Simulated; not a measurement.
# PBE against r2SCAN: ZnSe, tensor shear ε_yz = −0.23 %

Take ZnSe in the zinc blende structure (space group F-43m, No. 216; a = 5.733 Å) as the base. Axes: x, y, z lie along the cube axes.

(Cell as relaxed with PBE.)

Levels (PAW): PBE (420 eV, spin-orbit coupling left out); r2SCAN (500 eV, no SOC).

Each level relaxes its own structure.

| base | PBE | r2SCAN |
|---|---|---|
| volume per atom | 23.55 Å³ | 22.73 Å³ |
| lattice parameter a | 5.733 Å | 5.665 Å |
| band gap | 1.15 eV | 1.87 eV |

Now apply this change: tensor shear ε_yz = −0.23 % (engineering shear γ = -0.0046), atoms relaxed at fixed cell.

| quantity | PBE | r2SCAN |
|---|---|---|
| shortest interatomic distance | 2.481 Å | … |
| stress (xx, yy, zz, yz, xz, xy; compression positive) | (-0.01, 0.00, 0.00, 0.17, 0.00, 0.00) GPa | … |
| energy relative to the base (free energy F) | +0.1 meV/atom | … |

### Question
Given the PBE results, estimate those of r2SCAN.

### Answer

- shortest interatomic distance, r2SCAN: 2.452 Å
- stress (xx, yy, zz, yz, xz, xy; compression positive), r2SCAN: (0.00, 0.00, 0.00, 0.19, 0.00, 0.00) GPa
- energy relative to the base (free energy F), r2SCAN: +0.1 meV/atom

PBE's shortest interatomic distance lies 0.029 Å above r2SCAN's (1.2 %); the two agree on the energy relative to the base. Neither level is exact; r2SCAN is the comparison here, not a measurement.

The cells carry an imposed strain or load. Stability against distortions was not tested.
